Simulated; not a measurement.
BaAl₄ (I4/mmm, No. 139) was calculated with r²SCAN (PAW).

Settings: plane-wave cutoff 560 eV, 18×18×18 k mesh, Fermi–Dirac smearing 0.05 eV, scalar-relativistic PAW data made under PBE.

Results at a series of volumes:

| V (Å³/atom) | E − E_lowest (meV/atom) |
|---|---|
| 22.680 | 6.92 |
| 23.152 | 1.68 |
| 23.625 | 0.00 |
| 24.097 | 1.53 |
| 24.570 | 5.96 |

**Question.** Fit the third-order Birch–Murnaghan equation and give B0 and B′.

**Answer.** V0 = 23.628 Å³/atom, B0 = 54.4 GPa, B′ = 4.1 (fit to the energies at full precision).

Shape and atoms are relaxed at each volume.

Note: the bulk modulus comes from volumes at which shape and atoms were relaxed.

Spin–orbit coupling is not included.

Computed values are for the static lattice.

The program is an electronic-structure code.
